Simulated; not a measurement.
System: GdOCl (P4/nmm, No. 129; start mp-23050). Method: r²SCAN (PAW).

Run with plane-wave cutoff 560 eV, 10×10×6 k mesh (along the axes of the cell as run), Fermi–Dirac smearing 0.01 eV, spin-polarised start, scalar-relativistic PAW data made under PBE.

Cell (relaxed with PBEsol):

GdClO is modelled in the tetragonal space group P4/nmm, origin choice 1 (No. 129), Pearson symbol tP6. Lattice parameters: a = 3.899 Å, b = 3.899 Å, c = 6.650 Å, α = 90.00°, β = 90.00°, γ = 90.00°. Gd on 2c has 4 O at 2.262 Å and 5 Cl at 3.030–3.059 Å and 1 Cl at 3.620 Å. Cl on 2c is surrounded by 5 Gd at 3.030–3.059 Å and 1 Gd at 3.620 Å. O on 2a sees 4 Gd at 2.262 Å (tetrahedral). (Neighbours: up to the widest gap in distance over summed covalent radii, below 1.35, at either atom; cation-cation and far metal-metal contacts left out.)

Q: What does this level give for the magnetic moment (largest site, within a sphere)?

A: 
- magnetic moment (largest site, within a sphere) = 6.85 μB

Note: the magnetic order was assumed, not searched for or taken from measurement; the 4f shell is treated without U or exact exchange, so its levels and filling can be wrong; cell and atoms aren't relaxed at this level (largest force 0.16 eV/Å, pressure 3.4 GPa).

Moments are spin moments.

Spin–orbit coupling is not included.

Computing time: very roughly 5 core-minutes.

A start named mp-… is a Materials Project structure, which can be a computed phase never made.
